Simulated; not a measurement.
**MgSe, response to strain**

The reference is MgSe in the rock salt structure (space group Fm-3m, No. 225; a = 5.472 Å). Axes: x, y, z lie along the cube axes.

Strains are applied to the cell and any free atomic positions relax; under biaxial strain the out-of-plane vector relaxes too.

The values are results of plane-wave PAW DFT at the r2SCAN level (unnamed code 500 eV), without spin-orbit coupling, not measurements.

Notes on the quantities. energy relative to the base: free energy F.

```csv
"biaxial strain, plane normal [111], relaxed out of plane (%)",energy relative to the base (meV/atom)
-2.5,12.4
-2.08,8.5
-1.67,5.4
-1.25,3.0
-0.83,?
-0.42,0.3
0,0.0
```

**Question.** Fit ΔE = Aε² + Bε³ (ε in %) to the rows shown and predict the withheld row.

**Answer.** Least squares on the printed values gives A = 1.85 and B = -0.054 meV/atom (largest residual 0.0 meV/atom); this predicts 1.3 meV/atom, and the run gives 1.3 meV/atom, in agreement.

Whether these cells are dynamically stable was not tested.
